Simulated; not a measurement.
## NbN: response to strain

Consider NbN in the rock salt structure (space group Fm-3m, No. 225; relaxed with 0.1 eV smearing).

```xyz
2
Lattice="0.0000 2.2110 2.2110 2.2110 0.0000 2.2110 2.2110 2.2110 0.0000" Properties=species:S:1:pos:R:3 pbc="T T T"
N      0.0000     0.0000     0.0000
Nb     2.2110     2.2110     2.2110
```

Cartesian axes are those of the cell as printed.

Strains are applied to the cell and any free atomic positions relax; under biaxial strain the out-of-plane vector relaxes too; under stress the whole cell relaxes.

Computed with PBE, PAW, 420 eV (no spin-orbit coupling).

Candidates:
(a) biaxial strain −2.39 %, plane normal [001]
(b) isotropic strain −2.43 %
(c) uniaxial strain ε_xx = −2.21 %
(d) isotropic strain −3.01 %
(e) uniaxial stress, 2 GPa tension along x

Notes on the quantities. energy relative to the base: free energy F.

Order them by energy relative to the base, highest first.

(d) isotropic strain −3.01 % (+94 meV/atom), (b) isotropic strain −2.43 % (+60 meV/atom), (a) biaxial strain −2.39 %, plane normal [001] (+31 meV/atom), (c) uniaxial strain ε_xx = −2.21 % (+12 meV/atom), (e) uniaxial stress, 2 GPa tension along x (+0.2 meV/atom)

Stability under load was not tested beyond the relaxation. All final runs are without spin polarisation.
